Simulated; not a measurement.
A self-consistent single point of WC (P-6m2, 2 atoms in the cell) with the unnamed code.

Computed with LDA (PW92), PAW files made with PBE (plane waves; the unnamed code).

```
WC
1.0
    1.45500    -2.52013     0.00000
    1.45500     2.52013     0.00000
    0.00000     0.00000     2.84000
W C
1 1
Direct
  0.00000   0.00000   0.00000
  0.33333   0.66667   0.50000
```

Reference input (self-consistent single point, DFT, PBE, plane waves, PAW files): kpoints.mp_grid.grid = 17 17 15; hamiltonian.xc = pbe; hamiltonian.pseudopotentials = {kind: paw} (an earlier, softer set of the program's PAW files); scf.occupations.method = gaussian; scf.occupations.width = 0.272 eV. This run's input differs from it in these lines:

Unnamed-code input:
```diff
@@ -12,3 +12,3 @@
 hamiltonian:
-  xc: pbe
+  xc: lda
   pseudopotentials: { paw: { folder: ./paw }, kind: paw }
```

Output, abridged:

```
SCF iter   1: F=—  HF=-10375.394429 eV  |F-HF|=—  |Δ(HF+E_count)|=         —  Δρ=1.31e-1  dr2=4.85e0  ethr=3.10e-3  ⟨swp⟩=5.0  Hψ=17376  notcnv=0
all-band conjugate gradients solve this SCF's bands
preconditioner: auto → none
SCF iter   2: F=—  HF=-10374.790929 eV  |F-HF|=—  |Δ(HF+E_count)|=   6.03e-1  Δρ=9.21e-2  dr2=2.46e0  ethr=3.10e-3  ⟨swp⟩=2.0  Hψ=6058  notcnv=0
SCF iter   3: F=—  HF=-10374.166253 eV  |F-HF|=—  |Δ(HF+E_count)|=   6.25e-1  Δρ=7.33e-3  dr2=1.04e-2  ethr=3.10e-3  ⟨swp⟩=2.0  Hψ=5844  notcnv=0
SCF iter   4: F=—  HF=-10374.165593 eV  |F-HF|=—  |Δ(HF+E_count)|=   6.60e-4  Δρ=1.09e-3  dr2=1.05e-4  ethr=5.76e-5  ⟨swp⟩=1.1  Hψ=5508  notcnv=0
SCF iter   5: F=—  HF=-10374.165662 eV  |F-HF|=—  |Δ(HF+E_count)|=   6.89e-5  Δρ=1.57e-4  dr2=2.64e-6  ethr=5.86e-7  ⟨swp⟩=2.3  Hψ=5329  notcnv=0
SCF iter   6: F=—  HF=-10374.165661 eV  |F-HF|=—  |Δ(HF+E_count)|=   9.00e-7  Δρ=2.16e-5  dr2=6.01e-8  ethr=5.56e-10  ⟨swp⟩=6.8  Hψ=17446  notcnv=0
SCF iter   7: F=-10374.165661 eV  HF=-10374.165661 eV  |F-HF|=1.16e-9  |Δ(HF+E_count)|=   1.71e-8  Δρ=3.88e-6  dr2=2.02e-9  ethr=3.34e-10  ⟨swp⟩=2.2  Hψ=11733  notcnv=0
SCF 1 converged in 7 iterations: F = -10374.165661 eV  dr2 = 2.02e-9
Free energy (F): -10374.165661 eV
Internal energy: -10374.154464 eV  (E = F + TS)
E sigma→0 (E₀):  -10374.160062 eV
Entropy (-TS):   -0.011196 eV (-5.598 meV/atom)
Fermi energy:    20.029586 eV
--- Forces (eV/Å), atoms counted from 1 ---
  atom   1  W      0.00000000    -0.00000000     0.00000000
  atom   2  C     -0.00000000    -0.00000000     0.00000000
--- Stress (GPa, compression-positive) ---
      -10.208745       0.000000       0.000000
        0.000000     -10.208745       0.000000
        0.000000       0.000000     -12.782883
  P = ⅓ Tr σ = -11.0668 GPa (-110.668 kbar)
  The stress holds the Pulay correction. Without it, at fixed plane waves, as pw.x and ABINIT print it: P = -11.3098 GPa
```

The run converged in 7 iterations. Against the reference run the pressure goes from 4.21 to -11.07 GPa.

The starting cell has typed, rounded lattice constants, without a prior relaxation at this level. Spin polarisation is off. With a pressure of about -11 GPa the cell is away from its equilibrium volume at this level. The unnamed code's pressure includes its estimate of the finite-basis (Pulay) stress.
